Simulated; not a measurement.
The reference is InAgTe$_{2}$ in the chalcopyrite structure (space group I-42d, No. 122).

```
InAgTe2
1.0
   -3.28439     3.28439     6.50155
    3.28439    -3.28439     6.50155
    3.28439     3.28439    -6.50155
Ag In Te
2 2 4
Direct
  0.75000   0.25000   0.50000
  0.00000   0.00000   0.00000
  0.25000   0.75000   0.50000
  0.50000   0.50000   0.00000
  0.11941   0.12500   0.49441
  0.63059   0.62500   0.50559
  0.37500   0.88059   0.00559
  0.87500   0.36941   0.99441
```

Cartesian axes are those of the cell as printed.

Computed with Kohn–Sham DFT with the PBE functional, run with PAW and 420 eV plane waves, scalar-relativistic without spin-orbit coupling.

Strains are applied to the cell and any free atomic positions relax.

One change was made to it. Results:

```csv
quantity,base,after
energy relative to the base (free energy F),0 meV/atom,+16 meV/atom
largest internal atomic displacement,–,0.033 Å
```

### Question
Which change produced these results?
A. uniaxial strain ε_xx = −5.02 %
B. tensor shear ε_xy = +2.18 %
C. uniaxial strain ε_yy = −5.48 %

### Answer
C, uniaxial strain ε_yy = −5.48 %. For comparison, the energy relative to the base in the other runs: tensor shear ε_xy = +2.18 % gives +3.9 meV/atom; uniaxial strain ε_xx = −5.02 % gives +14 meV/atom.

Whether these cells are dynamically stable was not tested.
